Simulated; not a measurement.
System: interstitial Al in wurtzite AlN (charge state +1). The step: several atoms move together, Al the farthest; the atom moves 1.82 Å along (0.44, 0.63, -0.10) of the unit cell; the moving atom starts with neighbours Al at 2.38; N at 1.89, 2 N at 1.92, N at 2.45 Å and ends with 3 Al at 2.39; N at 1.87, 2 N at 1.97 Å. DFT values are from the program (plane-wave PAW, 420 eV unless said) in a cell of 72 host sites, spin-restricted, static, with no finite-size correction. The charge state is imposed; whether it is stable for some Fermi level was not computed. Sites that were not tried may lie lower. For the PBE band: the program found a first-order saddle point.

```tsv
Level	Forward barrier (eV)	Cost of the band or of the saddle's single point
CHGNet universal potential (has no charge state), its own band	0.74	-
PBE, the Γ point alone, band relaxed	1.19	about 50 core-minutes (a rough figure)
PBE, a 2×2×2 k-point mesh shifted by half a step along c, same geometries	1.85	about 70 core-seconds (a rough figure)
r2SCAN at 500 eV, the Γ point alone, same geometries	1.55	very roughly 50 core-seconds
```

At the Γ point alone and the same geometries, HSE06 less PBE is +0.43 eV for this barrier. The Γ point alone is not converged here: going to the mesh raises the PBE barrier by more than either change of functional does. The barriers at the Γ point therefore show differences between functionals, not the height of the barrier, and the geometries also come from the Γ point alone. At the saddle, the highest filled level lies just below the host's conduction band as sampled on the shifted mesh. That mesh leaves out the Γ point, where the conduction band of wurtzite AlN is lowest, so the level may in truth reach into the band. The level's energy also varies strongly between k-points, so the size of the cell may matter too.

The program is an electronic-structure code.
